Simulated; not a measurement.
Input:

```yaml
crystal:
  lattice:
    - [0.00000, 2.17384, 2.17384]
    - [2.17384, 0.00000, 2.17384]
    - [2.17384, 2.17384, 0.00000]
  atoms:
    - { symbol: Ga, position: [0.00000, 0.00000, 0.00000] }
    - { symbol: N, position: [0.25000, 0.25000, 0.25000] }
```

The numbers are results of PBE with spin-orbit coupling, rigid bands (plane waves, PAW), not measurements. Condition of this run: hydrostatic pressure of 24 GPa (compression positive) (the target of the relaxation). Cell: cell and atoms relaxed with PBEsol, then loaded as said.

What conductivity effective mass do dilute electrons have at 300 K?

0.22 mₑ.

What conductivity effective mass do dilute holes have at 300 K?

0.92 mₑ.

And the band gap?

2.40 eV at this level; semilocal functionals usually fall short of the measured gap.

Rigid bands, one relaxation time for all states, no polarons. Geometry: cell and atoms relaxed with PBEsol.

GaN under load (space group F-43m) is not the form stable at room temperature and pressure; it is a metastable, high-pressure, high- or low-temperature or hypothetical form.
